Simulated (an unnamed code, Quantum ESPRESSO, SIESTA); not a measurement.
## One structure in several programs: MoS₂ (P1, 6 atoms in the cell)

Self-consistent single point.

```xyz
6
Lattice="1.5800 -2.7366 0.0000 1.5800 2.7366 0.0000 0.0000 0.0000 12.3000" Properties=species:S:1:pos:R:3 pbc="T T T"
Mo     1.6318     0.9503     3.1206
Mo     1.6279    -0.9149     9.2271
S      1.5620     0.9538    10.7610
S      1.5579    -0.9621     4.6317
S      1.5703    -0.9044     1.4952
S      1.5301     0.8773     7.6645
```

Shared settings, as the unnamed code writes them: kpoints.mp_grid.grid = 5 5 1; magnetization.spin_orbit = true; scf.occupations.method = fermi_dirac; scf.occupations.width = 0.01 eV. Potentials and cutoffs stand in the table.

| code | model | pressure (GPa) | largest force (eV/Å) | gap on the mesh (eV) | cutoff |
|---|---|---|---|---|---|
| Quantum ESPRESSO | PBE, spin-orbit coupling, PseudoDojo fully relativistic norm-conserving (PBE) pseudopotentials | 4.59 | 2.637 | 0.873 | 80 Ry |
| SIESTA | GGA PBE with spin-orbit coupling, numerical atomic orbitals TZP, PseudoDojo PBE fully relativistic norm-conserving potentials (rewritten from UPF to PSML) | – | 2.750 | 0.914 | grid 350 Ry |
| unnamed code | PBE with spin-orbit coupling, default PAW files | 4.42 | 2.629 | 0.870 | 420 eV |

Size of the force on each atom (eV/Å): Sizes of forces hide their directions.

```
code                Mo1    Mo2     S3     S4     S5     S6
----------------  -----  -----  -----  -----  -----  -----
Quantum ESPRESSO  2.637  1.740  1.083  1.654  1.008  0.983
SIESTA            2.750  1.806  1.301  1.902  0.857  1.108
unnamed           2.629  1.734  1.070  1.639  1.018  0.977
```

A dash marks a value that a program does not give, or that is left out as unsure.

Gaps are read on the mesh.

The spread over the programs that give each value: pressure within 0.17 GPa; largest force within 0.121 eV/Å; gap on the mesh within 0.044 eV.

SIESTA uses small atom-centred bases, whose incompleteness enters pressures, forces and empty levels differently from a plane-wave cutoff. The unnamed code's pressure is given at a fixed set of plane waves, as the other plane-wave codes print theirs. In the force vectors, SIESTA (by 0.324) lies more than 0.08 eV/Å from the median of the plane-wave programs.

The shared mesh is coarse (it stands for a supercell whose shortest vector is 12 Å), so the values are not converged in it.

The starting cell has typed, rounded lattice constants, without a prior relaxation at this level. Its atoms were displaced at random from the sites of space group no. 194.

Keys are those of the unnamed code.
